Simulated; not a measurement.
CdI2 under a change: Cd → Pd

Start from CdI₂ in the CdI2 type structure (space group P-3m1, No. 164; a = 4.2423 Å, c = 6.8253 Å; layered, stacked along the Cartesian z axis).

Perturbation: Pd takes the place of Cd on all its sites; the structure is relaxed again.

Level of theory: PBE-D3(BJ) (plane waves to 420 eV, PAW, without spin-orbit coupling), earlier PAW set. Γ-centred 13×13×8 mesh, Fermi–Dirac width 0.05 eV, for the changed cell.

```tsv
quantity	base	changed	shift
volume per atom	35.46 Å³	27.52 Å³	-7.94 Å³
density	5.72 g/cm³	7.25 g/cm³	+1.53 g/cm³
lattice parameter a	8.017 bohr	7.741 bohr	-0.276 bohr
c/a ratio	1.609	1.387	-0.222
space group	P-3m1 (No. 164)	P-3m1 (No. 164)	–
band gap	2.30 eV	zero	–
```

Spin-orbit coupling, missing from the scalar runs, can matter with I. No phonon test of stability was made. As relaxed here, PdI2 is a hypothetical phase, not in the database extracts checked. The final runs are not spin-polarised. PdI2 has a high density of states at the Fermi level and may be magnetic at this level.

The program is a first-principles code.
